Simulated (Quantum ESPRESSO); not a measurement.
The steps of a band-structure calculation for BaMg2P2 (P-3m1, 5 atoms in the cell) with Quantum ESPRESSO.

Method: PBEsol, GBRV 1.5 ultrasoft (PBESOL) pseudopotentials (plane waves; Quantum ESPRESSO).

Step 1 (scf):

```fortran
&CONTROL
    calculation = 'scf'
    prefix = 'Ba(MgP)2'
    outdir = './tmp/'
    pseudo_dir = './'
    tprnfor = .true.
    tstress = .true.
/
&SYSTEM
    ibrav = 0
    nat = 5
    ntyp = 3
    ecutwfc = 40
    ecutrho = 200
    occupations = 'fixed'
    nbnd = 32
/
&ELECTRONS
    conv_thr = 1e-10
/
ATOMIC_SPECIES
Ba   137.3270  ba_pbesol_v1.uspp.F.UPF
Mg    24.3050  mg_pbesol_v1.4.uspp.F.UPF
P     30.9738  p_pbesol_v1.5.uspp.F.UPF
CELL_PARAMETERS {bohr}
   8.4306887457     0.0000000000     0.0000000000
  -4.2153443729     7.3011906252     0.0000000000
   0.0000000000     0.0000000000    14.6991609611
ATOMIC_POSITIONS {alat}
Ba    0.0000000000    0.0000000000    0.0000000000
Mg    0.5000000000    0.2886751346    0.6592985334
Mg    0.0000000000    0.5773502692    1.0842317290
P     0.5000000000    0.2886751346    1.2575212018
P     0.0000000000    0.5773502692    0.4860090606
K_POINTS {automatic}
6 6 3  0 0 0
```

Step 2 (bands):

```fortran
&CONTROL
    calculation = 'bands'
    prefix = 'Ba(MgP)2'
    outdir = './tmp/'
    pseudo_dir = './'
    verbosity = 'high'
/
&SYSTEM
    ibrav = 0
    nat = 5
    ntyp = 3
    ecutwfc = 40
    ecutrho = 200
    occupations = 'fixed'
    nbnd = 32
/
&ELECTRONS
    conv_thr = 1e-10
    startingwfc = 'random'
    diago_thr_init = 1.0d-6
    diagonalization = 'cg'
/
ATOMIC_SPECIES
Ba   137.3270  ba_pbesol_v1.uspp.F.UPF
Mg    24.3050  mg_pbesol_v1.4.uspp.F.UPF
P     30.9738  p_pbesol_v1.5.uspp.F.UPF
CELL_PARAMETERS {bohr}
   8.4306887457     0.0000000000     0.0000000000
  -4.2153443729     7.3011906252     0.0000000000
   0.0000000000     0.0000000000    14.6991609611
ATOMIC_POSITIONS {alat}
Ba    0.0000000000    0.0000000000    0.0000000000
Mg    0.5000000000    0.2886751346    0.6592985334
Mg    0.0000000000    0.5773502692    1.0842317290
P     0.5000000000    0.2886751346    1.2575212018
P     0.0000000000    0.5773502692    0.4860090606
K_POINTS {crystal_b}
12
  0.00000000   0.00000000   0.00000000   8  ! G
  0.50000000   0.00000000   0.00000000   5  ! M
  0.33333333   0.33333333   0.00000000   9  ! K
  0.00000000   0.00000000   0.00000000   4  ! G
  0.00000000   0.00000000   0.50000000   8  ! A
  0.50000000   0.00000000   0.50000000   5  ! L
  0.33333333   0.33333333   0.50000000   9  ! H
  0.00000000   0.00000000   0.50000000   1  ! A
  0.50000000   0.00000000   0.50000000   4  ! L
  0.50000000   0.00000000   0.00000000   1  ! M
  0.33333333   0.33333333   0.00000000   4  ! K
  0.33333333   0.33333333   0.50000000   1  ! H
```

Step 3 (bands.x):

```fortran
&BANDS
    prefix = 'Ba(MgP)2'
    outdir = './tmp/'
    filband = 'bands.dat'
    lsym = .false.
/
```

Output of bands (abridged):

```
     Atomic positions and unit cell read from directory:
     ./tmp/Ba(MgP)2.save/

     Message from routine setup:
     using ibrav=0 with symmetry is DISCOURAGED, use correct ibrav instead
     G-vector sticks info
     --------------------
     sticks:   dense  smooth     PW     G-vecs:    dense   smooth      PW
     Sum         967     769    235                43033    30803    4947

     bravais-lattice index     =            0
   [... lines left out ...]
     unit-cell volume          =     904.7931 (a.u.)^3
   [... lines left out ...]
        k(    3) = (   0.1250000   0.0721688   0.0000000), wk =   0.0338983
   [... 56 lines left out ...]

     Dense  grid:    43033 G-vectors     FFT dimensions: (  40,  40,  72)

     Smooth grid:    30803 G-vectors     FFT dimensions: (  36,  36,  60)

     The potential is recalculated from file :
     ./tmp/Ba(MgP)2.save/charge-density

     negative rho (up, down):  8.922E-02 0.000E+00

     Band Structure Calculation
     CG style diagonalization

     ethr =  1.00E-06,  avg # of iterations = 28.0

     End of band structure calculation

          k = 0.0000 0.0000 0.0000 (  3851 PWs)   bands (ev):

   -69.2422 -69.2407 -36.2113 -36.2042 -36.2015 -36.2015 -36.1949 -36.1949
   -21.6620  -7.0465  -6.7204  -6.7204  -3.8595  -2.7884   2.3680   4.7605
     4.7605   5.4246   5.5108   5.5108   7.0719   7.9024   8.0392   8.8905
     8.8905   9.2052   9.2052  10.3783  10.3783  11.8888  11.9202  13.5987

          k = 0.0625 0.0361 0.0000 (  3863 PWs)   bands (ev):

   -69.2421 -69.2407 -36.2113 -36.2045 -36.2015 -36.2012 -36.1949 -36.1949
   -21.6609  -7.0396  -6.7417  -6.7243  -3.8314  -2.7907   2.4069   4.6423
     4.7476   5.2622   5.3842   5.4686   7.2182   7.9735   8.1650   8.8935
     8.9311   9.2571   9.3210  10.2880  10.5002  11.9790  12.0120  13.1994

   [... 57 blocks of this kind left out ...]
```

Output of bands.x (abridged):

```
     Reading xml data from directory:

     ./tmp/Ba(MgP)2.save/

     G-vector sticks info
     --------------------
     sticks:   dense  smooth     PW     G-vecs:    dense   smooth      PW
     Sum         967     769    235                43033    30803    4947

     negative rho (up, down):  8.922E-02 0.000E+00
     Reading collected, re-writing distributed wavefunctions
     high-symmetry point:  0.0000 0.0000 0.0000   x coordinate   0.0000
     high-symmetry point:  0.5000 0.2887 0.0000   x coordinate   0.5774
     high-symmetry point:  0.3333 0.5774 0.0000   x coordinate   0.9107
     high-symmetry point:  0.0000 0.0000 0.0000   x coordinate   1.5774
     high-symmetry point:  0.0000 0.0000 0.2868   x coordinate   1.8641
     high-symmetry point:  0.5000 0.2887 0.2868   x coordinate   2.4415
     high-symmetry point:  0.3333 0.5774 0.2868   x coordinate   2.7748
     high-symmetry point:  0.0000 0.0000 0.2868   x coordinate   3.4415
     high-symmetry point:  0.5000 0.2887 0.2868   x coordinate   3.4415
     high-symmetry point:  0.5000 0.2887 0.0000   x coordinate   3.7282
     high-symmetry point:  0.3333 0.5774 0.0000   x coordinate   4.0616
     high-symmetry point:  0.3333 0.5774 0.2868   x coordinate   4.3484

     Plottable bands (eV) written to file bands.dat.gnu
     Bands written to file bands.dat

   JOB DONE.
```

The gap along the path is 1.12 eV.

The starting cell comes from a database of computed structures (which also holds hypothetical and non-ambient phases and stackings), without a prior relaxation at this level. Its lattice was rescaled by a random factor within 2.5 % of one.
